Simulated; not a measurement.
RuSi, response to strain

The parent structure is RuSi (space group P2_13, No. 198; a = 4.736 Å). Axes: x, y, z lie along the cube axes.

Strains are applied to the cell and any free atomic positions relax; under biaxial strain the out-of-plane vector relaxes too; under stress the whole cell relaxes.

All numbers come from PBE, no spin-orbit coupling.

Candidates:
(a) strain tensor (xx, yy, zz, yz, xz, xy) = (+0.61, +1.98, +0.33, +0.77, +0.41, +1.37) %
(b) biaxial strain +0.90 %, plane normal [001], relaxed out of plane
(c) uniaxial stress, 1 GPa tension along z
(d) tensor shear ε_xy = −2.78 %

Notes on the quantities. energy relative to the base: free energy F.

Task: Order them by energy relative to the base, lowest first.

Result: (c) uniaxial stress, 1 GPa tension along z (+0.2 meV/atom), (b) biaxial strain +0.90 %, plane normal [001], relaxed out of plane (+1.8 meV/atom), (a) strain tensor (xx, yy, zz, yz, xz, xy) = (+0.61, +1.98, +0.33, +0.77, +0.41, +1.37) % (+13 meV/atom), (d) tensor shear ε_xy = −2.78 % (+17 meV/atom)

Beyond what the load breaks, stability against distortions was not tested.
